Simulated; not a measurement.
AlN (wurtzite), prismatic {10-10} plane, cut in the gap of 1.81 Å between AlN and AlN layers, slip along 1/3<11-23>. One fault in a tilted cell, atoms relaxed along the normal alone, height held. The relaxation kept the symmetry of its start, so a lower minimum of less symmetry isn't excluded. Γ-centred 8×5×2 mesh, Fermi-Dirac smearing of 0.05 eV. On the geometry relaxed with PBE (plane waves, PAW), PBE's highest fault energy of the shifts 1/6, 1/3, 1/2 and 2/3 is 5.89 J/m². Spin-orbit coupling is left out.

**Question.** What does r2SCAN give on the same geometry, and which way does PBE differ? What does the single point cost against one with a GGA (PBEsol)?

**Answer.** 6.14 J/m²: PBE lies below it by 4 %. The others differ from it by -8 % (LDA), -6 % (PBEsol). A single point costs roughly 3 times PBEsol's. r2SCAN is a yardstick, not the exact value, and runs at PBE's lattice, where the bulk stands at -8.1 GPa in LDA, -3.4 GPa in PBEsol, -4.6 GPa in r2SCAN.
